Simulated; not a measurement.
Functionals compared on F on the 1x1 (0001) surface of hexagonal WC (cut with top plane W), one in a 2x2 cell, started at the site 'over C at depth 1.4 Å', in the program (plane waves, PAW). The structure was relaxed with PBE; the other rows are single points on it, each with its references at the same level. Cutoff 420 eV (500 eV for r2SCAN).

Host crystal: hexagonal WC, a metal or without a clear band gap (PBE).

Slab: 29 atoms, 8.4 Å thick at the start under the adsorbate (thin: gaps and levels are the slab's own); k 6x6x1, smearing 0.1 eV, dipole-corrected; 12 atoms held, the rest relaxed; held to the start's symmetry, so lower structures may exist; no spin, no spin-orbit, no U, no dispersion correction. At the end it is bonded to 3 W. In PBE it is, or lies within 0.03 eV of, the lowest of the starts that converged. These notes are the PBE run's. Adsorption energies are against ½ F2(g). A negative adsorption energy means that the adsorbate is more stable on the surface than in its reference.

| functional | adsorption energy (eV) | work function of the top face (eV) | change of the work function (eV) | rough cost of the single point |
|---|---|---|---|---|
| PBE | -3.79 | 4.40 | -0.49 | – |
| RPBE | -3.54 | 4.27 | -0.51 | about 70 core-seconds (a rough figure) |
| r2SCAN | … | … | … | around 2.8 core-minutes (rough) |

Problem. Fill in the missing entries.

Solution. 
- r2SCAN, adsorption energy (eV): -4.21
- r2SCAN, work function of the top face (eV): 4.49
- r2SCAN, change of the work function (eV): -0.58

The program is a code for electronic structure.
